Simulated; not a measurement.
Take SrTe in the rock salt structure (space group Fm-3m, No. 225; a = 6.719 Å) as the base. Axes: x, y, z lie along the cube axes.

All numbers come from PBE, PAW, 420 eV (scalar-relativistic without spin-orbit coupling).

For the base:

| Property | Result |
|---|---|
| Electron mass | 1.3 mₑ along k, 0.26 mₑ across (at X) |

Modification: the cell is compressed by 3.00 % along z with no lateral relaxation; the atoms relax in the strained cell.

### Question
Predict the new electron mass and energy relative to the base.

### Answer
The electron mass is still 1.3 mₑ along k, 0.26 mₑ across (at X); the energy grows by 9.0 meV/atom.

Spin-orbit coupling, missing from the scalar runs, can matter with Te. The levels and masses belong to the bands next to the band gap. Masses are band curvatures over ±0.01 Å⁻¹ around the edge. Along k means along the line from Γ to the band edge. Stability against distortions was not tested.
